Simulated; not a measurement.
# rock-salt TiN (1 1 0) on tetragonal HfO2 (1 0 0), 2 Al on Hf sites of the substrate and one O taken out at each interface (film strained to the substrate, started from cuts of the bulks and a machine-learned relaxation; slabs Al4Hf12O30 and N18Ti18, which can lie off the formulas)

A periodic stack without vacuum, rock-salt TiN (1 1 0) on tetragonal HfO2 (1 0 0), 2 Al on Hf sites of the substrate and one O taken out at each interface (film strained to the substrate, started from cuts of the bulks and a machine-learned relaxation; slabs Al4Hf12O30 and N18Ti18, which can lie off the formulas): substrate slab Al4Hf12O30, film N18Ti18, surface cells [[0, -1], [2, 0]] and [[1, -1], [1, 2]], film strained by -2.0 and +1.2 %, outermost planes HfO/HfO and NTi/NTi as cut, which need not be the usual terminations and can put a slab off its formula.

The start was prepared with a machine-learned potential, and the result is one local minimum, with the in-plane cell held and forces under 0.04 eV/Å; the film can end far from its bulk form.

All values below come from PBE (plane waves to 420 eV, PAW). Scalar-relativistic, without spin–orbit coupling; the runs are not spin-polarised; PBE gaps are too small against experiment. Its k-point mesh 5×4×1, Fermi–Dirac width 0.05 eV.

| Property | Result |
|---|---|
| interface area | 38.0 Å² |
| period | 23.74 Å |
| heights between the nearest atoms of the two slabs at the two interfaces | 1.40 and 1.35 Å |
| Al–Ti contacts across the interfaces within 1.22 times the sum of covalent radii | 10, mean 3.00 Å |
| O–Ti contacts across the interfaces within 1.22 times the sum of covalent radii | 8, mean 2.19 Å |
| Hf–Ti contacts across the interfaces within 1.22 times the sum of covalent radii | 6, mean 3.69 Å |
| Al–N contacts across the interfaces within 1.22 times the sum of covalent radii | 3, mean 2.05 Å |

```
CELL_PARAMETERS angstrom
      5.26408    -0.00004    -0.04415
     -0.00031     7.20939     0.11247
     -0.22435     3.72185    23.80243
ATOMIC_POSITIONS crystal
  Al 0.66527 0.23269 0.02419
  Al 0.66009 0.63524 0.05436
  Hf 0.15783 0.90302 0.09184
  Hf 0.12974 0.35261 0.09922
  O  0.97778 0.38913 0.01686
  O  0.37318 0.06428 0.02215
  O  0.50721 0.40376 0.06847
  O  0.87807 0.10614 0.08581
  O  0.98177 0.63734 0.08930
  O  0.33373 0.10483 0.13137
  O  0.49410 0.74077 0.10585
  Hf 0.58864 0.14617 0.19063
  Hf 0.50843 0.64599 0.18967
  Hf 0.00647 0.78618 0.26184
  Hf 0.09085 0.31711 0.25183
  O  0.69651 0.87333 0.20759
  O  0.88669 0.31633 0.17429
  O  0.16983 0.79843 0.18240
  O  0.34646 0.39214 0.18052
  O  0.88829 0.07041 0.27521
  O  0.79831 0.53274 0.25685
  O  0.39963 0.12678 0.26584
  O  0.30195 0.57194 0.26369
  Hf 0.58940 0.99660 0.34274
  Hf 0.49982 0.52425 0.33842
  Hf 0.08910 0.73673 0.41383
  Hf 0.99327 0.25198 0.41057
  O  0.77612 0.73430 0.33983
  O  0.65323 0.26872 0.36196
  O  0.27275 0.79569 0.33247
  O  0.16480 0.33236 0.33917
  O  0.91608 0.98788 0.39803
  O  0.86337 0.49103 0.44025
  O  0.43138 0.90786 0.42248
  O  0.36469 0.51865 0.41888
  Hf 0.44779 0.91625 0.50646
  Hf 0.54511 0.40565 0.49575
  Al 0.98561 0.58682 0.55798
  Al 0.04182 0.19856 0.53661
  O  0.65303 0.66250 0.52803
  O  0.74652 0.14377 0.49539
  O  0.12721 0.76014 0.49951
  O  0.25348 0.17861 0.47682
  O  0.79998 0.32848 0.57454
  O  0.19085 0.98973 0.57701
  O  0.22252 0.41849 0.53906
  N  0.32227 0.26380 0.64859
  N  0.99360 0.60500 0.63617
  N  0.65827 0.93356 0.64399
  N  0.82517 0.23449 0.70488
  N  0.49201 0.56783 0.70229
  N  0.16003 0.89659 0.70553
  N  0.66596 0.86063 0.76907
  N  0.33089 0.19703 0.76937
  N  0.99836 0.53033 0.76790
  N  0.17100 0.82755 0.83179
  N  0.83599 0.15961 0.83114
  N  0.50361 0.49465 0.83149
  N  0.01081 0.45778 0.89490
  N  0.67518 0.79188 0.89651
  N  0.33935 0.12287 0.89599
  N  0.51689 0.41366 0.95575
  N  0.18127 0.75746 0.95589
  N  0.83675 0.09612 0.96019
  Ti 0.49436 0.06583 0.70499
  Ti 0.16160 0.40240 0.70160
  Ti 0.82505 0.73300 0.70063
  Ti 0.64672 0.41665 0.64634
  Ti 0.32407 0.78618 0.64582
  Ti 0.98739 0.09312 0.64833
  Ti 0.83959 0.66256 0.83270
  Ti 0.50097 0.99117 0.83385
  Ti 0.16892 0.32512 0.83332
  Ti 0.99778 0.03088 0.76727
  Ti 0.66212 0.36604 0.76707
  Ti 0.33507 0.69455 0.76714
  Ti 0.16954 0.25382 0.95574
  Ti 0.86920 0.59821 0.95298
  Ti 0.50405 0.92280 0.95627
  Ti 0.35037 0.61947 0.89855
  Ti 0.00557 0.95929 0.89855
  Ti 0.67141 0.29082 0.89518
```
